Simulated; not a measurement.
A bare Ni wire along [100], 13 atoms a period, stretched and compressed along its axis from its relaxed period of 3.292 Å, atoms relaxed at each length.

All values below come from PBE (plane waves to 420 eV, PAW). Mesh 1×1×18. Collinear spin, started with parallel moments, and moments remain. One-dimensional cell, 18.5 Å wide across the wire, vacuum included. An idealised model, cut from the bulk lattice. Symmetry and one short period hold its shape; lower forms weren't sought. No Hubbard term is applied. Fermi–Dirac width 0.05 eV. Buckling under compression is shut out by symmetry and the short period. Energies are free energies at a Fermi–Dirac width of 0.05 eV, from the unstrained cell. The curve is so flat that this smearing shapes it: extrapolated to zero width, the lowest of the five energies lies at +1.5 % strain, not at 0. The axial force is positive in tension.

```tsv
strain (%)	energy (meV a period)	axial force (nN)
-3.0	+2	+0.04
-1.5	+2	-0.09
0.0	0	-0.01
+1.5	…	…
+3.0	…	…
```

Complete the blanks.


- +3.0, energy (meV a period): +18
- +3.0, axial force (nN): +0.63
- +1.5, energy (meV a period): +4
- +1.5, axial force (nN): +0.26
